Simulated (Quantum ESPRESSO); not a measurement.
## Quantum ESPRESSO run on HgF (I4/mmm, 4 atoms in the cell): self-consistent single point

Computed with PBEsol, GBRV 1.5 ultrasoft (PBESOL) pseudopotentials (plane waves; Quantum ESPRESSO).

Input as run:

```fortran
&control
  calculation = 'scf',
  outdir = './tmp',
  pseudo_dir = './',
  verbosity = 'high',
  tprnfor = .true.,
  tstress = .true.,
/
&system
  ibrav = 0,
  nat = 4,
  ntyp = 2,
  ecutwfc = 40,
  ecutrho = 200,
  occupations = 'fixed',
  nbnd = 25,
/
&electrons
  conv_thr = 1.0d-10,
  mixing_beta = 0.7,
/
ATOMIC_SPECIES
Hg   200.5920  hg_pbesol_v1.uspp.F.UPF
F     18.9984  f_pbesol_v1.4.uspp.F.UPF
ATOMIC_POSITIONS crystal
Hg    0.884520000    0.884520000    0.000000000
Hg    0.115480000    0.115480000    0.000000000
F     0.688150000    0.688150000    0.000000000
F     0.311850000    0.311850000    0.000000000
K_POINTS automatic
9 9 9  0 0 0
CELL_PARAMETERS angstrom
  -1.798740000     1.798740000     5.429968000
   1.798740000    -1.798740000     5.429968000
   1.798740000     1.798740000    -5.429968000
```

Log, with long lists cut:

```
     Message from routine setup:
     using ibrav=0 with symmetry is DISCOURAGED, use correct ibrav instead
     G-vector sticks info
     --------------------
     sticks:   dense  smooth     PW     G-vecs:    dense   smooth      PW
     Sum        1563    1255    397                22747    16237    2943

     bravais-lattice index     =            0
     lattice parameter (alat)  =      11.3313  a.u.
     unit-cell volume          =     474.2318 (a.u.)^3
     number of atoms/cell      =            4
     number of atomic types    =            2
     number of electrons       =        38.00
     number of Kohn-Sham states=           25
     kinetic-energy cutoff     =      40.0000  Ry
     charge density cutoff     =     200.0000  Ry
     scf convergence threshold =      1.0E-10
     mixing beta               =       0.7000
     number of iterations used =            8  plain     mixing
     Exchange-correlation= SLA  PW   PSX  PSC
                           (   1   4  10   8   0   0   0)

     crystal axes: (cart. coord. in units of alat)
               a(1) = (  -0.299976   0.299976   0.905555 )
               a(2) = (   0.299976  -0.299976   0.905555 )
               a(3) = (   0.299976   0.299976  -0.905555 )

     reciprocal axes: (cart. coord. in units 2 pi/alat)
               b(1) = (  0.000000  1.666803  0.552148 )
               b(2) = (  1.666803  0.000000  0.552148 )
               b(3) = (  1.666803  1.666803  0.000000 )

     ./hg_pbesol_v1.uspp.F.UPF
     Pseudo is Ultrasoft + core correction, Zval = 12.0
     Using radial grid of  985 points,  6 beta functions with:
     Q(r) pseudized with  8 coefficients,  rinner =    2.000   2.000   2.000
                                                       2.000   2.000

     ./f_pbesol_v1.4.uspp.F.UPF
     Pseudo is Ultrasoft, Zval =  7.0
     Using radial grid of  799 points,  4 beta functions with:
     Q(r) pseudized with  8 coefficients,  rinner =    0.950   0.950   0.950

     atomic species   valence    mass     pseudopotential
     Hg               12.00   200.59200     Hg( 1.00)
     F                 7.00    18.99840     F ( 1.00)

     16 Sym. Ops., with inversion, found

   Cartesian axes

     site n.     atom                  positions (alat units)
         1        Hg     tau(   1) = (   0.0000000   0.0000000   1.6019625  )
         2        Hg     tau(   2) = (   0.0000000   0.0000000   0.2091469  )
         3        F      tau(   3) = (   0.0000000   0.0000000   1.2463150  )
         4        F      tau(   4) = (   0.0000000   0.0000000   0.5647945  )

   Crystallographic axes

     site n.     atom                  positions (cryst. coord.)
         1        Hg     tau(   1) = (  0.8845200  0.8845200  0.0000000  )
         2        Hg     tau(   2) = (  0.1154800  0.1154800  0.0000000  )
         3        F      tau(   3) = (  0.6881500  0.6881500  0.0000000  )
         4        F      tau(   4) = (  0.3118500  0.3118500  0.0000000  )

     number of k points=    75
                       cart. coord. in units 2pi/alat
        k(    1) = (   0.0000000   0.0000000   0.0000000), wk =   0.0027435
        k(    2) = (   0.1852003   0.1852003   0.0000000), wk =   0.0109739
        k(    3) = (   0.3704006   0.3704006   0.0000000), wk =   0.0109739
   [... 72 lines left out ...]

     Dense  grid:    22747 G-vectors     FFT dimensions: (  54,  54,  54)

     Smooth grid:    16237 G-vectors     FFT dimensions: (  45,  45,  45)

     Initial potential from superposition of free atoms

     starting charge      37.9999, renormalised to      38.0000

     Self-consistent Calculation

     iteration #  1     ecut=    40.00 Ry     beta= 0.70
     Davidson diagonalization with overlap

---- Real-time Memory Report at c_bands before calling an iterative solver
           121 MiB given to the printing process from OS
            86 MiB allocation reported by mallinfo(arena+hblkhd)
------------------
     ethr =  1.00E-02,  avg # of iterations =  3.6

     total energy              =    -311.83983090 Ry
     estimated scf accuracy    <       0.50710758 Ry

     iteration #  2     ecut=    40.00 Ry     beta= 0.70
     Davidson diagonalization with overlap

---- Real-time Memory Report at c_bands before calling an iterative solver
           202 MiB given to the printing process from OS
           109 MiB allocation reported by mallinfo(arena+hblkhd)
------------------
     ethr =  1.33E-03,  avg # of iterations =  2.3

     total energy              =    -311.86090785 Ry
     estimated scf accuracy    <       1.18747907 Ry

     iteration #  3     ecut=    40.00 Ry     beta= 0.70
     Davidson diagonalization with overlap

---- Real-time Memory Report at c_bands before calling an iterative solver
           202 MiB given to the printing process from OS
           109 MiB allocation reported by mallinfo(arena+hblkhd)
------------------
     ethr =  1.33E-03,  avg # of iterations =  2.0

     total energy              =    -312.09952214 Ry
     estimated scf accuracy    <       0.01073055 Ry

   [... 5 blocks of this kind left out ...]

     iteration #  9     ecut=    40.00 Ry     beta= 0.70
     Davidson diagonalization with overlap

---- Real-time Memory Report at c_bands before calling an iterative solver
           205 MiB given to the printing process from OS
           112 MiB allocation reported by mallinfo(arena+hblkhd)
------------------
     ethr =  5.05E-11,  avg # of iterations =  2.1

     total energy              =    -312.10166355 Ry
     estimated scf accuracy    <          6.6E-10 Ry

     iteration # 10     ecut=    40.00 Ry     beta= 0.70
     Davidson diagonalization with overlap

---- Real-time Memory Report at c_bands before calling an iterative solver
           206 MiB given to the printing process from OS
           113 MiB allocation reported by mallinfo(arena+hblkhd)
------------------
     ethr =  1.73E-12,  avg # of iterations =  3.8

     End of self-consistent calculation

          k = 0.0000 0.0000 0.0000 (  2017 PWs)   bands (ev):

   -15.5162 -15.0393  -0.7494   1.1151   1.1151   1.2568   1.3205   1.3205
     1.4483   1.6372   1.8887   2.1362   2.3359   2.4728   3.7323   3.8655
     3.8655   3.9826   3.9826  10.0681  12.2848  16.0629  16.0629  18.4966
    19.7803

     occupation numbers
     1.0000   1.0000   1.0000   1.0000   1.0000   1.0000   1.0000   1.0000
     1.0000   1.0000   1.0000   1.0000   1.0000   1.0000   1.0000   1.0000
     1.0000   1.0000   1.0000   0.0000   0.0000   0.0000   0.0000   0.0000
     0.0000

          k = 0.1852 0.1852 0.0000 (  2029 PWs)   bands (ev):

   -15.4797 -15.0569  -0.7165   1.0064   1.0698   1.1264   1.2511   1.3428
     1.6177   1.6391   1.6787   2.1518   2.3801   2.5569   3.3402   3.8765
     3.9853   4.1793   4.6670  10.1978  12.5833  14.9000  14.9477  17.3513
    18.5541

     occupation numbers
     1.0000   1.0000   1.0000   1.0000   1.0000   1.0000   1.0000   1.0000
     1.0000   1.0000   1.0000   1.0000   1.0000   1.0000   1.0000   1.0000
     1.0000   1.0000   1.0000   0.0000   0.0000   0.0000   0.0000   0.0000
     0.0000

   [... 73 blocks of this kind left out ...]

     highest occupied, lowest unoccupied level (ev):     6.1754    7.7981

!    total energy              =    -312.10166355 Ry
     estimated scf accuracy    <          3.7E-11 Ry

     The total energy is the sum of the following terms:
     one-electron contribution =     -79.44063092 Ry
     hartree contribution      =      72.11434293 Ry
     xc contribution           =     -95.82092410 Ry
     ewald contribution        =    -208.95445145 Ry

     convergence has been achieved in  10 iterations

     Forces acting on atoms (cartesian axes, Ry/au):

     atom    1 type  1   force =     0.00000000    0.00000000    0.00017857
     atom    2 type  1   force =     0.00000000    0.00000000   -0.00017857
     atom    3 type  2   force =     0.00000000    0.00000000   -0.00225228
     atom    4 type  2   force =     0.00000000    0.00000000    0.00225228

     Total force =     0.003195     Total SCF correction =     0.000018

          total   stress  (Ry/bohr**3)                   (kbar)     P=       21.44
   0.00011260   0.00000000   0.00000000           16.56        0.00        0.00
   0.00000000   0.00011260   0.00000000            0.00       16.56        0.00
  -0.00000000   0.00000000   0.00021203           -0.00        0.00       31.19

   JOB DONE.
```

The run converged in 10 iterations.

The starting cell comes from a database of computed structures (which also holds hypothetical and non-ambient phases and stackings), without a prior relaxation at this level. Its lattice was rescaled by a random factor within 2.5 % of one. Spin-orbit coupling is off. Another mesh or the band path of this cell gives a smaller gap, so this value is not converged in the mesh.

Cost on one core of a shared machine: roughly 80 s.
